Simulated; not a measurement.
## BN, response to strain

Take BN in the wurtzite structure (space group P6_3mc, No. 186; a = 2.5410 Å, c = 4.2033 Å) as the base. Axes: x lies along a and z along c of the hexagonal cell.

Strains are applied to the cell and any free atomic positions relax; under biaxial strain the out-of-plane vector relaxes too.

All numbers come from PBEsol, scalar-relativistic without spin-orbit coupling.

```tsv
change	electron mass	band gap	out-of-plane strain
base	0.30 mₑ along c, 0.50 mₑ across (at K)	4.96 eV	–
biaxial strain +0.60 %, plane normal [001], relaxed out of plane	0.30 mₑ out of plane, 0.50 mₑ in plane (at K)	5.02 eV	-0.07 %
biaxial strain +1.20 %, plane normal [001], relaxed out of plane	0.28 mₑ out of plane, 0.47 mₑ in plane (at K)	5.07 eV	___
biaxial strain +1.80 %, plane normal [001], relaxed out of plane	0.30 mₑ out of plane, 0.52 mₑ in plane (at K)	5.11 eV	-0.21 %
biaxial strain +2.40 %, plane normal [001], relaxed out of plane	0.30 mₑ out of plane, 0.52 mₑ in plane (at K)	5.15 eV	-0.28 %
biaxial strain +3.00 %, plane normal [001], relaxed out of plane	0.30 mₑ out of plane, 0.49 mₑ in plane (at K)	5.18 eV	___
```

Task: What belongs in the blanks?

Result: 
- biaxial strain +1.20 %, plane normal [001], relaxed out of plane, out-of-plane strain: -0.14 %
- biaxial strain +3.00 %, plane normal [001], relaxed out of plane, out-of-plane strain: -0.34 %

Masses are band curvatures over ±0.01 Å⁻¹ around the edge; their uneven changes from one strain to the next are numerical scatter, not a response to strain. Gaps are read on the SCF mesh and a high-symmetry path. Stability against distortions was not tested.
